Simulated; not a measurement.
Consider the following.

```xyz
12
Lattice="4.6506 0.0000 0.0000 0.0000 7.5968 0.0000 0.0000 0.0000 24.3975" Properties=species:S:1:pos:R:3 pbc="T T T"
Ag     2.3253     8.0312     8.5024
I      2.3253     2.9026     7.3446
Ag     4.6506     3.5361     8.7840
I      4.6506     6.5167     8.8508
Ag     4.6506     7.5486    11.4927
I      4.6506     2.7971    11.5287
Ag     6.9758     3.7502    12.9048
I      6.9758     6.5955    12.8688
Ag     6.9758     7.3345    15.6135
I      6.9758     2.7183    15.5467
Ag     9.3011     4.2328    15.8951
I      9.3011     6.7010    17.0529
```

No spin polarisation.

Method: plane-wave PAW DFT at the r2SCAN level (unnamed code 500 eV), no spin-orbit coupling. k-mesh 7×5×1 (Γ-centred); smearing 0.05 eV (Fermi–Dirac). The cell is a slab with vacuum along z.

Problem. What gap character does the calculation give?

Solution. Direct at Γ.

Problem. What is the computed band gap?

Solution. 2.11 eV.

Problem. Predict the valence-band top at Γ (three highest levels, from the VBM).

Solution. 0.00, -0.15, -0.26 eV.

With I present, leaving out spin-orbit coupling can change the band edges. Whether these cells are dynamically stable was not tested. The cell was made from AgI in the wurtzite structure (space group P6_3mc, No. 186) by this change: a free-standing slab of 3 layers (12 atoms, 4 a layer) is cut normal to the y axis, with 15 Å of vacuum and the in-plane cell held at bulk.
